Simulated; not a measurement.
Base system: AlAs in the zinc blende structure (space group F-43m, No. 216; a = 5.6743 Å).

Levels (PAW, earlier PAW set): PBEsol (420 eV, no SOC); r2SCAN (500 eV, no SOC).

The geometry is relaxed with PBEsol.

| Item | Result |
|---|---|
| PBEsol lowest conduction level above the VBM at special points | X 1.34 eV; Γ 1.91 eV; L 2.06 eV; K 2.16 eV |
| PBEsol pressure | 0.01 GPa |
| PBEsol width of the top valence band | 2.82 eV |

With r2SCAN at the same geometry, the lowest conduction level above the VBM at special points goes from X 1.34 eV; Γ 1.91 eV; L 2.06 eV; K 2.16 eV to X 1.81 eV; Γ 2.64 eV; L 2.63 eV; K 2.64 eV; the pressure grows by 0.08 GPa (0.01 GPa → 0.09 GPa); the width of the top valence band goes up by 0.03 eV to 2.85 eV.

Single points use the geometry relaxed with PBEsol. Their cutoffs differ, which shifts pressures a little. The levels and masses belong to the bands next to the band gap. No phonon test of stability was made.
